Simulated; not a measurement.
Consider the following.

```
BN
1.0
    2.48485     0.00000     0.00000
   -1.24243     2.15195     0.00000
    0.00000     0.00000     5.61024
B N
2 2
Cartesian
  0.00000   1.43463   1.40256
  1.24243   0.71732   4.20768
  0.00000   1.43463   4.20768
  1.24243   0.71732   1.40256
```

No spin polarisation.

A single point on BN with a change (P = 9 GPa), its geometry relaxed with PBEsol-D3(BJ).

Calculations: r2SCAN (plane waves to 500 eV, PAW, scalar-relativistic without spin-orbit coupling). Γ-centred 15×15×5 mesh, Fermi–Dirac width 0.05 eV.

Q: Predict the band gap and gap character.

A: The band gap is 4.59 eV and the gap character is indirect, k = (0.267, 0.267, 0) in the run's primitive reciprocal basis → L–M (50 % along).

Some levels are single points on a geometry relaxed with another level. No symmetry-breaking start was tried, so stability is untested.

The program is a quantum-chemistry and plane-wave code.
